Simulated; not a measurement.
A computed series for VO2: pressure series

The reference is VO$_{2}$ in the rutile structure (space group P4_2/mnm, No. 136; ferromagnetic).

Space group P4₂/mnm (No. 136); a = b = 4.536 Å, c = 2.802 Å, α = β = γ = 90.00°

```json
[
 {"atom": "V", "site": "2b", "symmetry": "m.mm", "x": "0.0000", "y": "0.0000", "z": "0.5000"},
 {"atom": "O", "site": "4g", "symmetry": "m.2m", "x": "0.2989", "y": "0.2989", "z": "0.5000"}
]
```

Cell and atoms are relaxed at each pressure.

All numbers come from PBEsol, PAW, 420 eV (no SOC).

```csv
case,shortest interatomic distance,largest site moment
base,3.599 bohr,0.79 μB
pressure −2 GPa,3.605 bohr,0.80 μB
pressure −1 GPa,3.602 bohr,0.79 μB
pressure 0.3 GPa,3.598 bohr,0.79 μB
pressure 0.7 GPa,3.596 bohr,0.79 μB
pressure 1.5 GPa,3.594 bohr,0.79 μB
pressure 3 GPa,3.589 bohr,0.78 μB
pressure 5 GPa,3.583 bohr,0.77 μB
pressure 7.5 GPa,3.575 bohr,0.76 μB
pressure 10 GPa,3.562 bohr,0.75 μB
```

The magnetic state is the one reached from the starting moments; the real material's order can differ, and small cells can't hold many antiferromagnetic ones. Load acts through the strain it causes; cell and atoms are relaxed under it. Stability against distortions was not tested. No other phases were tried under pressure. No Hubbard U is applied, and correlation can decide whether such a compound is a metal. The base started in P2_1/c and relaxed to P4_2/mnm at this level.
